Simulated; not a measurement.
Surface: MgO(100), 3x3 primitive surface cells, 3 layers, lowest layer fixed; cell 8.9 x 8.9 Å; about 4 Å thick over its heavy atoms, 18 atoms held. Level of theory: PBE-D3(BJ) (plane waves to 420 eV, PAW). k mesh 1 x 1 x 1. The slab states were run without spin polarisation. Results hold for this slab, coverage and mesh. All energies are electronic energies at 0 K, without vibrations. Relaxed states are local minima reached from one prepared geometry each.

One Si2Cl6 a cell is brought to MgO(100). Relaxed result near the molecule:

```
atom    x (Å)   y (Å)   z (Å)
------  -----  ------  ------
Mg(18)  2.982  -0.008   5.242
Mg(24)  2.983   2.968   5.240
Si(a0)  2.001   1.498   8.887
Si(a1)  2.130   1.508  11.221
Cl(a2)  1.254   3.216  11.935
Cl(a3)  1.149  -0.131  11.958
Cl(a4)  4.094   1.451  11.797
Cl(a5)  2.975   3.163   8.190
Cl(a6)  0.027   1.523   8.345
Cl(a7)  2.927  -0.200   8.202
```

### Question
What is the energy change on arrival against the free Si2Cl6 and the slab before, and how much of it is dispersion?

### Answer
-0.70 eV (negative: bound); the D3 term gives -0.76 eV of it. Its closest contact to the surface is Cl(a5) to Mg(24) at 2.96 Å. The molecule stays intact and forms no bond to the surface.
